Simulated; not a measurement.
One thermal frame of NiSi2 (fluorite type), cell Si64Ni32, started from the crystal [in the run: it stayed crystalline; mean temperature 1184 K (target 1170 K); density 4.46 g/cm³, volume +8 % from the start crystal's], 1170 K, computed (plane waves, PAW) at several levels on the same positions and k-sampling (one point, (1/4, 1/4, 1/4)); no spin polarisation or spin-orbit coupling.

The frame comes from MD with PBE. The base level is PBE (cutoff 420 eV), whose static pressure on this k-sampling is -0.3 GPa. On the run's last frame a denser k-mesh moved the forces by 0.045 eV/Å rms, the static pressure by -0.38 GPa and the free energy by -4 meV/atom, which is about how far such values are converged. That check is the base level's. Differences between levels on one k-sampling err less than the absolute values. Cutoffs of the other levels: 500 eV for r2SCAN, the files' default (420 eV for most) otherwise. Volume per atom 14.25 Å³.

```json
[
 {"level": "PBE", "static pressure less the base's (GPa)": "0", "rms force change from the base (eV/Å)": "0", "cost": "(base)"},
 {"level": "r2SCAN", "static pressure less the base's (GPa)": "-4.3", "rms force change from the base (eV/Å)": "0.06", "cost": "(not compared)"}
]
```

The program is a code for electronic structure.
